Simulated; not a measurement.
Consider the following.

End structure of the 1x1 (100) surface of rock-salt TiN (cut with top plane N + Ti):

```yaml
crystal:
  lattice:
    - [6.00603, 0.00000, 0.00000]
    - [0.00000, 6.00603, 0.00000]
    - [0.00000, 0.00000, 25.50000]
  atoms:
    - { symbol: N, position: [0.00000, 0.00000, 0.37332] }
    - { symbol: N, position: [0.00000, 0.50000, 0.37332] }
    - { symbol: N, position: [0.50000, 0.00000, 0.37332] }
    - { symbol: N, position: [0.50000, 0.50000, 0.37332] }
    - { symbol: Ti, position: [0.25000, 0.25000, 0.37990] }
    - { symbol: Ti, position: [0.25000, 0.75000, 0.37990] }
    - { symbol: Ti, position: [0.75000, 0.25000, 0.37990] }
    - { symbol: Ti, position: [0.75000, 0.75000, 0.37990] }
    - { symbol: N, position: [0.25000, 0.25000, 0.45741] }
    - { symbol: N, position: [0.25000, 0.75000, 0.45741] }
    - { symbol: N, position: [0.75000, 0.25000, 0.45741] }
    - { symbol: N, position: [0.75000, 0.75000, 0.45741] }
    - { symbol: Ti, position: [0.00000, 0.00000, 0.45964] }
    - { symbol: Ti, position: [0.00000, 0.50000, 0.45964] }
    - { symbol: Ti, position: [0.50000, 0.00000, 0.45964] }
    - { symbol: Ti, position: [0.50000, 0.50000, 0.45964] }
    - { symbol: N, position: [0.00000, 0.00000, 0.54259] }
    - { symbol: N, position: [0.00000, 0.50000, 0.54259] }
    - { symbol: N, position: [0.50000, 0.00000, 0.54259] }
    - { symbol: N, position: [0.50000, 0.50000, 0.54259] }
    - { symbol: Ti, position: [0.25000, 0.25000, 0.54036] }
    - { symbol: Ti, position: [0.25000, 0.75000, 0.54036] }
    - { symbol: Ti, position: [0.75000, 0.25000, 0.54036] }
    - { symbol: Ti, position: [0.75000, 0.75000, 0.54036] }
    - { symbol: N, position: [0.25000, 0.25000, 0.62668] }
    - { symbol: N, position: [0.25000, 0.75000, 0.62668] }
    - { symbol: N, position: [0.75000, 0.25000, 0.62668] }
    - { symbol: N, position: [0.75000, 0.75000, 0.62668] }
    - { symbol: Ti, position: [0.00000, 0.00000, 0.62010] }
    - { symbol: Ti, position: [0.00000, 0.50000, 0.62010] }
    - { symbol: Ti, position: [0.50000, 0.00000, 0.62010] }
    - { symbol: Ti, position: [0.50000, 0.50000, 0.62010] }
```

Set-up: 32 atoms, 6.5 Å thick at the start (thin: gaps and levels are the slab's own); mesh 5x5x1; 0.1 eV smearing; dipole correction on; single point; on the structure that PBE left under its start's symmetry; no spin, no spin-orbit, no U.

Q: Estimate the work function of the top face that the program with r2SCAN, at the PBE geometry returns for this input.

A: 2.72 eV
